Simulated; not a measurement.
Surface energy of faces of hcp Mg in PBE and in r2SCAN, in the program (plane waves, PAW). Symmetric slabs relaxed with PBE from ideal cuts in 1x1 cells (the lowest computed cut and spin start of each face; real faces may reconstruct in larger cells); r2SCAN values are single points on them, with the bulk at the same level. No spin-orbit coupling, no U.

```json
[
 {"face": "(0001)", "PBE (J/m²)": "0.53", "r2SCAN (J/m²)": "0.60"},
 {"face": "(10-10)", "PBE (J/m²)": "0.63", "r2SCAN (J/m²)": "0.69"},
 {"face": "(10-11)", "PBE (J/m²)": "0.66", "r2SCAN (J/m²)": "0.73"},
 {"face": "(10-12)", "PBE (J/m²)": "0.72", "r2SCAN (J/m²)": "0.80"},
 {"face": "(10-13)", "PBE (J/m²)": "0.74", "r2SCAN (J/m²)": "0.84"},
 {"face": "(11-20)", "PBE (J/m²)": "0.73", "r2SCAN (J/m²)": "?"},
 {"face": "(11-21)", "PBE (J/m²)": "0.75", "r2SCAN (J/m²)": "0.85"},
 {"face": "(11-22)", "PBE (J/m²)": "0.72", "r2SCAN (J/m²)": "0.82"},
 {"face": "(11-23)", "PBE (J/m²)": "0.76", "r2SCAN (J/m²)": "0.86"}
]
```

Task: Fit a straight line y = a·x + b by least squares to the 8 complete rows (x: PBE (J/m²); y: r2SCAN (J/m²)).

Result: the means are x̄ = 0.6887 and ȳ = 0.7738; Σ(x − x̄)² = 0.042887 and Σ(x − x̄)(y − ȳ) = 0.050237, so a = 1.171 and b = ȳ − a·x̄ = -0.033. The largest residual is 0.015.

Task: What does the line predict for the withheld row, (11-20), and what did the calculation give?

Result: the line gives 0.82; the calculation gave 0.82, a miss of 0.00, of the size of the fitted rows' scatter and rounding.

The program is a first-principles code.
